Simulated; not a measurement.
Take MgTe in the zinc blende structure (space group F-43m, No. 216; a = 6.5094 Å) as the base. Axes: x, y, z lie along the cube axes.

All numbers come from PBE, spin-orbit coupling left out.

Base values:

```
Item                                Result
---------------------  -------------------
Valence-band top at Γ  0.00, 0.00, 0.00 eV
Pressure                         -0.01 GPa
Volume per atom                   34.48 Å³
```

One thing is altered: tensile biaxial strain of 3.00 % in the plane normal to [001], as in epitaxy on a mismatched substrate; the out-of-plane cell vector and the atoms relax.

Problem. How does this affect the hole mass, valence-band top at Γ, pressure and volume per atom?

Solution. The hole mass amounts to 0.20 mₑ out of plane, 0.87 mₑ in plane (at Γ); the valence-band top at Γ (three highest levels, from the VBM) goes from 0.00, 0.00, 0.00 eV to 0.00, -0.17, -0.17 eV; the pressure (mean of the normal stresses, compression positive) falls by 0.63 GPa (-0.01 GPa → -0.64 GPa); the volume per atom goes up by 0.58 Å³ to 35.06 Å³.

Spin-orbit coupling, missing from the scalar runs, can matter with Te. The levels and masses belong to the bands next to the band gap. Effective masses come from finite differences of ±0.01 Å⁻¹. Stability against distortions was not tested.
